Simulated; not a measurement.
The parent structure is a 16-atom supercell of Si in the diamond structure (space group Fd-3m, No. 227; a = 5.444 Å) at its relaxed geometry.

The values are results of r2SCAN, scalar-relativistic without spin-orbit coupling, not measurements.

One neutral defect a cell, atoms relaxed at fixed cell.

One change was made to it. Results:

```json
[
 {"quantity": "pressure", "base": "0.0 GPa", "after": "0.4 GPa"},
 {"quantity": "largest displacement of a host atom from its site in the perfect cell", "base": "–", "after": "0.03 Å"}
]
```

Question: Name the change that was made.
(A) Li interstitial (started 2.22 Å from the nearest host atom)
(B) H interstitial (started 2.22 Å from the nearest host atom)
(C) Ti on a Si site
(D) Si interstitial (started 2.36 Å from the nearest host atom), symmetric start

Answer: B, H interstitial (started 2.22 Å from the nearest host atom). For comparison, the pressure in the other runs: Si interstitial (started 2.36 Å from the nearest host atom), symmetric start gives 3.1 GPa; Li interstitial (started 2.22 Å from the nearest host atom) gives 1.2 GPa; Ti on a Si site gives 2.7 GPa.

Other magnetic orders, which the real material may have, were not ruled out. In so small a cell the defect repeats every few ångströms: this is an ordered compound, not a dilute defect. The mesh was chosen for an insulator and is coarse for the gapless case. Defects with a symmetric start kept the site's symmetry and may sit on a saddle; the others started slightly shaken. Seeded moments were not kept for H interstitial (started 2.22 Å from the nearest host atom), Si interstitial (started 2.36 Å from the nearest host atom), Li interstitial (started 2.22 Å from the nearest host atom) and Ti on a Si site.
